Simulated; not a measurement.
An input (DFT with r2SCAN, PAW potentials and a 500 eV plane-wave cutoff, scalar-relativistic without spin-orbit coupling):

Input:
```yaml
crystal:
  lattice:
    - [3.8419156648, 0, 0]
    - [0, 3.8419156648, 0]
    - [0, 0, 4.4870731669]
  atoms:
    - { symbol: Ti, position: [0.5, 0.5, 0.4750594171] }
    - { symbol: Pb, position: [0, 0, 0.0236121682] }
    - { symbol: O, position: [0.5, 0.5, 0.8631135025] }
    - { symbol: O, position: [0.5, 0, 0.372107456] }
    - { symbol: O, position: [0, 0.5, 0.372107456] }
basis: { ecutwfc: 500, ecutrho_ratio: 4, xc_grid: 4, fft_grid_basis: typed }
kpoints: { mp_grid: { grid: [9, 9, 8] } }
hamiltonian:
  xc: r2scan
  dispersion: none
  pseudopotentials: { kind: paw }
scf: { occupations: { method: fermi_dirac, width: 0.05 } }
relax: { f_tol: 0.005, max_steps: 50, cell: { stress_tol: 0.01, sigma_target: [0, 0, 8, 0, 0, 0] } }
output: { forces: true, stress: true }
checkpoint: { write: state.ck, write_every: 1000 }
```

**Question.** Which symmetry and how many k-points will the program report, and about how many plane waves at Γ?

**Answer.** Space group P4mm (ITA 99) with 8 operations, k-points 75 of 648, and 1685 plane waves at Γ.

**Question.** And the final pressure?

**Answer.** 2.67 GPa (compression positive).

Load acts through the strain it causes; cell and atoms are relaxed under it. sigma_target is in GPa, compression positive, in the order xx, yy, zz, yz, xz, xy. Stability under load was not tested beyond the relaxation. All final runs are without spin polarisation. The cell was made from PbTiO3 (space group P4mm, No. 99) by this change: uniaxial stress, 8 GPa compression along z.
